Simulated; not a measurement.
The reference is AlSb in the zinc blende structure (space group F-43m, No. 216; a = 6.157 Å). Axes: x, y, z lie along the cube axes.

Structures relaxed with PBEsol (plane waves to 420 eV, PAW, no spin-orbit coupling).

Base:

Simulated powder pattern, Mo Kα, λ = 0.71073 Å (kinematic, ideal powder, no thermal factors, no anomalous dispersion; the 14 strongest lines at most, above 2 %, up to 2θ = 40°):

```json
[
 {"2θ (°)": "11.47", "I/Imax (%)": "100", "hkl": "(111)"},
 {"2θ (°)": "13.26", "I/Imax (%)": "30", "hkl": "(200)"},
 {"2θ (°)": "18.79", "I/Imax (%)": "60", "hkl": "(220)"},
 {"2θ (°)": "22.07", "I/Imax (%)": "54", "hkl": "(311)"},
 {"2θ (°)": "23.07", "I/Imax (%)": "9.1", "hkl": "(222)"},
 {"2θ (°)": "26.70", "I/Imax (%)": "11", "hkl": "(400)"},
 {"2θ (°)": "29.14", "I/Imax (%)": "24", "hkl": "(331)"},
 {"2θ (°)": "29.92", "I/Imax (%)": "13", "hkl": "(420)"},
 {"2θ (°)": "32.85", "I/Imax (%)": "23", "hkl": "(422)"},
 {"2θ (°)": "34.90", "I/Imax (%)": "18", "hkl": "(511)"},
 {"2θ (°)": "38.11", "I/Imax (%)": "6.9", "hkl": "(440)"},
 {"2θ (°)": "39.93", "I/Imax (%)": "17", "hkl": "(531)"}
]
```

Modification: compressive biaxial strain of 1.51 % in the plane normal to [001], as in epitaxy on a mismatched substrate; the out-of-plane cell vector and the atoms relax.

After the change:

Simulated powder pattern, Mo Kα, λ = 0.71073 Å (kinematic, ideal powder, no thermal factors, no anomalous dispersion; the 14 strongest lines at most, above 2 %, up to 2θ = 40°):

```tsv
2θ (°)	d (Å)	I/Imax (%)	hkl
11.54	3.536	100	(111)
13.06	3.125	10	(020)
13.46	3.032	19	(200)
18.80	2.176	41	(220)
19.08	2.144	19	(202)
21.87	1.874	19	(131)
22.35	1.833	35	(311)
23.19	1.768	9.1	(222)
27.11	1.516	7.1	(400)
29.18	1.411	16	(331)
29.55	1.393	7.6	(313)
32.69	1.263	7.8	(242)
33.20	1.244	15	(422)
35.42	1.168	8.5	(511)
```

The indices refer to the base's conventional cell; one index is shown for lines that coincide. The space group is now I-4m2 (No. 119).

No phonon test of stability was made.

The program is an electronic-structure code.
